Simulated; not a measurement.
**Li2Se, response to strain**

The reference is Li2Se in the anti-fluorite structure (space group Fm-3m, No. 225; a = 5.9448 Å).

Strains are applied to the cell and any free atomic positions relax.

Method: PBEsol/PAW, no spin-orbit coupling.

Notes on the quantities. energy relative to the base: free energy F.

```tsv
isotropic strain (%)	energy relative to the base (meV/atom)
-2.5	11.7
-2	7.4
-1.5	4.1
-1	1.8
-0.5	?
0	0.0
0.5	0.4
2.5	10.0
3	14.2
```

Fit ΔE = Aε² + Bε³ (ε in %) to the rows shown and predict the withheld row.

Least squares on the printed values gives A = 1.74 and B = -0.054 meV/atom (largest residual 0.0 meV/atom); this predicts 0.4 meV/atom, and the run gives 0.4 meV/atom, in agreement.

No phonon test of stability was made.
